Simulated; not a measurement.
Base system: KI in the rock salt structure (space group Fm-3m, No. 225; a = 7.006 Å). Axes: x, y, z lie along the cube axes.

Computed with PBEsol, scalar-relativistic without spin-orbit coupling.

For the base:

| Property | Value |
|---|---|
| Shortest interatomic distance | 6.619 bohr |
| Valence-band top at Γ | 0.00, 0.00, 0.00 eV |
| Valley order | Γ 3.87 eV; X along ⟨100⟩ 4.79 eV |

Perturbation: compressive biaxial strain of 0.42 % in the plane normal to [111], as in epitaxy on a mismatched substrate; the out-of-plane cell vector and the atoms relax.

Predict the new shortest interatomic distance, valence-band top at Γ and valley order.

The shortest interatomic distance shrinks by 0.0067 bohr, from 6.619 bohr to 6.613 bohr; the valence-band top at Γ (three highest levels, from the VBM) goes from 0.00, 0.00, 0.00 eV to 0.00, 0.00, -0.03 eV; the valley order (the lowest conduction-band minima on the path, energy above the VBM, named in the base's zone) goes from Γ 3.87 eV; X along ⟨100⟩ 4.79 eV to Γ 3.87 eV; X along [010] 4.78 eV.

With I present, leaving out spin-orbit coupling can change the band edges. The levels and masses belong to the bands next to the band gap. No phonon test of stability was made.
